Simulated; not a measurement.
Pressure series in PbTiO3

The parent structure is PbTiO$_{3}$ (space group P4mm, No. 99; a = 3.842 Å, c = 4.487 Å).

Cell and atoms are relaxed at each pressure.

Calculations: r2SCAN, no spin-orbit coupling.

Candidates:
(a) pressure 50 GPa
(b) pressure 75 GPa
(c) pressure −1 GPa
(d) pressure 100 GPa

Base values:

| Property | Result |
|---|---|
| Band gap | 2.15 eV |

**Question.** Order them by band gap, highest first.

**Answer.** (c) pressure −1 GPa (2.20 eV), (a) pressure 50 GPa (1.53 eV), (b) pressure 75 GPa (1.32 eV), (d) pressure 100 GPa (1.11 eV)

Spin-orbit coupling, missing from the scalar runs, can matter with Pb. Load acts through the strain it causes; cell and atoms are relaxed under it. No phonon test of stability was made. No other phases were tried under pressure. The final runs are not spin-polarised. Along this pressure series the structure jumps between pressure 30 GPa and pressure 50 GPa; cells beyond that are another form of it.
